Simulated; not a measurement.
Take GaP in the zinc blende structure (space group F-43m, No. 216; a = 5.506 Å) as the base. Axes: x, y, z lie along the cube axes.

Calculations: PBE, PAW, 420 eV (without spin-orbit coupling).

For the base:

| Property | Result |
|---|---|
| Valley order | Γ 1.58 eV; L along ⟨111⟩ 1.58 eV; a point along ⟨100⟩, about 1.0 Å⁻¹ from Γ 1.64 eV |
| Valence-band top at Γ | 0.00, 0.00, 0.00 eV |

Modification: biaxial strain −0.50 %, plane normal [001], relaxed out of plane (Cartesian); in-plane vectors clamped, the third vector and the atoms free.

Question: Estimate the effect on the in-plane stress.

Answer: The mean in-plane stress (compression positive) amounts to +0.7 GPa.

Question: What happens to the valley order?

Answer: The valley order (the lowest conduction-band minima on the path, energy above the VBM, named in the base's zone) becomes L along [111] 1.58 eV; a point along [010], about 1.0 Å⁻¹ from Γ 1.59 eV; Γ 1.61 eV; a point along [001], about 1.0 Å⁻¹ from Γ 1.67 eV (base: Γ 1.58 eV; L along ⟨111⟩ 1.58 eV; a point along ⟨100⟩, about 1.0 Å⁻¹ from Γ 1.64 eV).

Question: How does this affect the out-of-plane strain?

Answer: The out-of-plane strain is +0.42 %.

Question: Predict the new valence-band top at Γ.

Answer: The valence-band top at Γ (three highest levels, from the VBM) goes from 0.00, 0.00, 0.00 eV to 0.00, 0.00, -0.05 eV.

Whether these cells are dynamically stable was not tested.
